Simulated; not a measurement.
Start of a relaxation of (Ga,Y)N alloy cell Ga5Y3N8 (wurtzite start), prepared with a machine-learned potential:

```yaml
crystal:
  lattice:
    - [7.12702, 0.01162, -0.00503]
    - [0.00981, 5.94084, 0.02004]
    - [-0.00385, 0.01823, 5.20301]
  atoms:
    - { symbol: Y, position: [0.96649, 0.33807, 0.97213] }
    - { symbol: Ga, position: [0.51043, 0.32988, 0.99167] }
    - { symbol: Y, position: [0.26594, 0.81546, 0.97370] }
    - { symbol: Ga, position: [0.74324, 0.83056, 0.99154] }
    - { symbol: Y, position: [0.25889, 0.18272, 0.47108] }
    - { symbol: Ga, position: [0.73897, 0.16050, 0.49086] }
    - { symbol: Ga, position: [0.52841, 0.65893, 0.49273] }
    - { symbol: Ga, position: [0.98528, 0.67846, 0.49852] }
    - { symbol: N, position: [0.97108, 0.34583, 0.42807] }
    - { symbol: N, position: [0.53219, 0.34923, 0.36550] }
    - { symbol: N, position: [0.26114, 0.79806, 0.42637] }
    - { symbol: N, position: [0.75029, 0.83996, 0.37053] }
    - { symbol: N, position: [0.26173, 0.19538, 0.93182] }
    - { symbol: N, position: [0.70960, 0.13657, 0.86357] }
    - { symbol: N, position: [0.53852, 0.63947, 0.86726] }
    - { symbol: N, position: [0.97780, 0.70093, 0.87266] }
```

Calculation: PBE (plane waves to 420 eV, PAW). Scalar-relativistic, without spin–orbit coupling. Its k-point mesh 3×4×4, Fermi–Dirac width 0.01 eV.

Held fixed: nothing of the cell; free forces relaxed under 0.03 eV/Å.

Question: What does it relax into, and how much energy is released?

Answer: The energy falls by 0.055 eV, and the end has space group P1.

```yaml
crystal:
  lattice:
    - [7.10352, 0.00208, 0.00479]
    - [0.00192, 5.89444, 0.01087]
    - [0.00337, 0.00979, 5.27750]
  atoms:
    - { symbol: Y, position: [0.96404, 0.33693, 0.98186] }
    - { symbol: Ga, position: [0.50857, 0.32792, 0.99238] }
    - { symbol: Y, position: [0.26575, 0.81424, 0.97823] }
    - { symbol: Ga, position: [0.74217, 0.82907, 0.98903] }
    - { symbol: Y, position: [0.26088, 0.18625, 0.48123] }
    - { symbol: Ga, position: [0.74138, 0.16340, 0.49397] }
    - { symbol: Ga, position: [0.52762, 0.65832, 0.49420] }
    - { symbol: Ga, position: [0.98705, 0.67660, 0.50108] }
    - { symbol: N, position: [0.97552, 0.34395, 0.42485] }
    - { symbol: N, position: [0.53422, 0.34830, 0.36103] }
    - { symbol: N, position: [0.26008, 0.80123, 0.42160] }
    - { symbol: N, position: [0.75226, 0.84147, 0.36638] }
    - { symbol: N, position: [0.25679, 0.19636, 0.92801] }
    - { symbol: N, position: [0.70820, 0.13524, 0.86001] }
    - { symbol: N, position: [0.53681, 0.63749, 0.86347] }
    - { symbol: N, position: [0.97868, 0.70325, 0.87069] }
```
